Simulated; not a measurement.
For AlB2-type YGa₂, LDA (PAW) gives:

```
Item                       Value
------------------  ------------
lattice constant a       4.119 Å
c axis length            3.988 Å
cohesive energy     4.68 eV/atom
```

Problem. What does PBE (PAW) give for the same quantities?

Solution. 
- lattice constant a: 4.219 Å (goes up by 2.4 %)
- lattice parameter c: 4.110 Å (goes up by 3.1 %)
- cohesive energy: 3.81 eV/atom (decreases by 0.87 eV/atom)

Changes are worked out from the printed values.

Unless a cell is named, each level is at its own relaxed cell (LDA 19.53, PBE 21.12 Å³/atom).

The program's density-functional and Hartree–Fock values are scalar-relativistic unless marked +SOC, with PAW data made under PBE.
